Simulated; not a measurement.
# A computed series for SiC: response to strain

Consider SiC in the zinc blende structure (space group F-43m, No. 216; a = 4.3798 Å). Axes: x, y, z lie along the cube axes.

Strains are applied to the cell and any free atomic positions relax.

The values are results of PBE (plane waves to 420 eV, PAW, no spin-orbit coupling), not measurements.

Notes on the quantities. pressure: mean of the normal stresses, compression positive; energy relative to the base: free energy F.

```csv
change,gap character,band gap,electron mass,pressure,energy relative to the base
base,–,1.37 eV,"0.68 mₑ along k, 0.23 mₑ across (at X)",0.00 GPa,0 meV/atom
uniaxial strain ε_zz = −3.00 %,"indirect, Γ → M",1.03 eV,"0.63 mₑ along k, 0.23 mₑ across (at X)",6.80 GPa,+11 meV/atom
uniaxial strain ε_zz = −2.50 %,"indirect, Γ → M",1.09 eV,"0.64 mₑ along k, 0.23 mₑ across (at X)",5.60 GPa,+7.9 meV/atom
uniaxial strain ε_zz = −2.00 %,"indirect, Γ → M",___,___,___,___
uniaxial strain ε_zz = −0.50 %,"indirect, Γ → M",1.32 eV,"0.66 mₑ along k, 0.23 mₑ across (at X)",1.07 GPa,+0.3 meV/atom
uniaxial strain ε_zz = +0.50 %,"indirect, Γ → X",1.35 eV,"0.68 mₑ along k, 0.23 mₑ across (at X)",-1.06 GPa,+0.3 meV/atom
uniaxial strain ε_zz = +1.00 %,"indirect, Γ → X",1.33 eV,"0.68 mₑ along k, 0.23 mₑ across (at X)",-2.09 GPa,+1.3 meV/atom
uniaxial strain ε_zz = +1.50 %,"indirect, Γ → X",1.31 eV,"0.67 mₑ along k, 0.23 mₑ across (at X)",-3.09 GPa,+2.8 meV/atom
uniaxial strain ε_zz = +2.00 %,"indirect, Γ → X",1.29 eV,"0.67 mₑ along k, 0.23 mₑ across (at X)",-4.08 GPa,+5.0 meV/atom
uniaxial strain ε_zz = +3.00 %,"indirect, Γ → X",1.25 eV,"0.64 mₑ along k, 0.23 mₑ across (at X)",-5.98 GPa,+11 meV/atom
```

Problem. What belongs in the blanks?

Solution. 
- uniaxial strain ε_zz = −2.00 %, band gap: 1.15 eV
- uniaxial strain ε_zz = −2.00 %, electron mass: 0.65 mₑ along k, 0.23 mₑ across (at X)
- uniaxial strain ε_zz = −2.00 %, pressure: 4.43 GPa
- uniaxial strain ε_zz = −2.00 %, energy relative to the base: +5.1 meV/atom

Effective masses come from finite differences of ±0.01 Å⁻¹. Along k means along the line from Γ to the band edge. Stability against distortions was not tested. k-point labels follow each cell's own Brillouin zone.

The program is a quantum-chemistry and plane-wave code.
